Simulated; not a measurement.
Start of a relaxation of (BeTe)9/(ZnSe)1 zinc blende (001) superlattice on Ge:

```
CELL_PARAMETERS angstrom
      4.07765     0.00000     0.00000
      0.00000     4.07765     0.00000
      0.00000     0.00000    27.97252
ATOMIC_POSITIONS crystal
  Be 0.00000 0.00000 0.00000
  Te 0.50000 0.00000 0.04988
  Be 0.50000 0.50000 0.09976
  Te 0.00000 0.50000 0.14964
  Be 0.00000 0.00000 0.19951
  Te 0.50000 0.00000 0.24939
  Be 0.50000 0.50000 0.29927
  Te 0.00000 0.50000 0.34915
  Be 0.00000 0.00000 0.39903
  Te 0.50000 0.00000 0.44891
  Be 0.50000 0.50000 0.49879
  Te 0.00000 0.50000 0.54867
  Be 0.00000 0.00000 0.59854
  Te 0.50000 0.00000 0.64842
  Be 0.50000 0.50000 0.69830
  Te 0.00000 0.50000 0.74818
  Be 0.00000 0.00000 0.79806
  Te 0.50000 0.00000 0.84794
  Zn 0.50000 0.50000 0.89842
  Se 0.00000 0.50000 0.94951
```

These are PBE (plane waves to 420 eV, PAW) values and carry that method's errors. Scalar-relativistic, without spin–orbit coupling. Its k-point mesh 6×6×1, Fermi–Dirac width 0.01 eV.

Held fixed: cell quantities a, b, angles; free forces relaxed under 0.02 eV/Å.

Problem. What does it relax into, and how much energy is released?

Solution. The energy falls by 0.296 eV, and the end has space group Pmm2, which the start had and the run cannot lower.

```
CELL_PARAMETERS angstrom
      4.07765     0.00000     0.00000
      0.00000     4.07765     0.00000
      0.00000     0.00000    27.96867
ATOMIC_POSITIONS crystal
  Be 0.00000 0.00000 0.99924
  Te 0.50000 0.00000 0.04903
  Be 0.50000 0.50000 0.09876
  Te 0.00000 0.50000 0.14862
  Be 0.00000 0.00000 0.19848
  Te 0.50000 0.00000 0.24836
  Be 0.50000 0.50000 0.29824
  Te 0.00000 0.50000 0.34815
  Be 0.00000 0.00000 0.39804
  Te 0.50000 0.00000 0.44796
  Be 0.50000 0.50000 0.49787
  Te 0.00000 0.50000 0.54779
  Be 0.00000 0.00000 0.59770
  Te 0.50000 0.00000 0.64763
  Be 0.50000 0.50000 0.69755
  Te 0.00000 0.50000 0.74750
  Be 0.00000 0.00000 0.79760
  Te 0.50000 0.00000 0.84681
  Zn 0.50000 0.50000 0.90625
  Se 0.00000 0.50000 0.95778
```
